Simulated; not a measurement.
System: As vacancy in NbAs (I4_1md) (neutral cell). Computed with PBE, PAW (plane waves to 420 eV).

48-site cell at the relaxed PBE lattice, a 2×2×2 k-point mesh shifted by half a step, smearing 0.10 eV, spin-restricted, no finite-size correction. Energies are static. Forms of the defect that were not tried may lie lower.

Barriers: single points on a 3×4×3 k-point mesh shifted by half a step at the bands' geometries (they differ from the bands' own by up to 0.07 eV, and are uncertain by about as much).

Relaxed starting cell (atoms counted from 1):

```
CELL_PARAMETERS angstrom
     10.42124     0.00000     0.00000
      0.00000     6.94749     0.00000
      0.00000     0.00000    11.75110
ATOMIC_POSITIONS crystal
  Nb 0.16587 0.25261 0.99875
  Nb 0.16586 0.74722 0.99879
  Nb 0.49976 0.24786 0.99925
  Nb 0.49976 0.75200 0.99925
  Nb 0.83364 0.25260 0.99877
  Nb 0.83364 0.74718 0.99879
  Nb 0.16594 0.99991 0.25013
  Nb 0.16579 0.49990 0.24927
  Nb 0.49974 0.99992 0.24971
  Nb 0.49974 0.49991 0.25019
  Nb 0.83356 0.99992 0.25012
  Nb 0.83370 0.49989 0.24926
  As 0.99976 0.49990 0.91851
  As 0.32878 0.99992 0.91879
  As 0.33330 0.49993 0.91868
  As 0.67076 0.99990 0.91878
  As 0.66620 0.49993 0.91868
  As 0.99976 0.24745 0.16534
  As 0.99975 0.75230 0.16536
  As 0.33254 0.25040 0.16714
  As 0.33255 0.74942 0.16715
  As 0.66695 0.25041 0.16714
  As 0.66695 0.74942 0.16716
  Nb 0.99973 0.99989 0.50083
  Nb 0.99973 0.49990 0.49974
  Nb 0.33201 0.99989 0.50036
  Nb 0.33275 0.49991 0.49934
  Nb 0.66748 0.99990 0.50036
  Nb 0.66673 0.49989 0.49934
  Nb 0.99973 0.25330 0.75196
  Nb 0.99972 0.74664 0.75204
  Nb 0.33327 0.24962 0.75020
  Nb 0.33327 0.75024 0.75021
  Nb 0.66619 0.24960 0.75020
  Nb 0.66620 0.75023 0.75019
  As 0.16587 0.24968 0.41810
  As 0.16585 0.75010 0.41808
  As 0.49973 0.24898 0.41818
  As 0.49974 0.75083 0.41819
  As 0.83363 0.24969 0.41807
  As 0.83362 0.75011 0.41806
  As 0.16291 0.99992 0.67254
  As 0.16635 0.49999 0.66810
  As 0.49973 0.99992 0.66840
  As 0.49973 0.49994 0.66822
  As 0.83656 0.99995 0.67254
  As 0.83312 0.49994 0.66812
```

End state 1 differs by these moves (Å; atoms that move under 0.08 Å are left out):

```json
[
 {"atom": "19", "element": "As", "Δx": "0.00", "Δy": "1.69", "Δz": "-2.85"}
]
```

Question: Estimate the forward and backward barriers to end state 1 that PBE, PAW returns for this input.

Answer: forward 1.96 eV, backward 1.95 eV; at the saddle point atom 19 has neighbours As at 2.68; 2 Nb at 2.51, 2 Nb at 2.69, 2 Nb at 2.78 Å. The saddle point's order was not checked, and it lies on a symmetry element of the cell, where a band can be held.
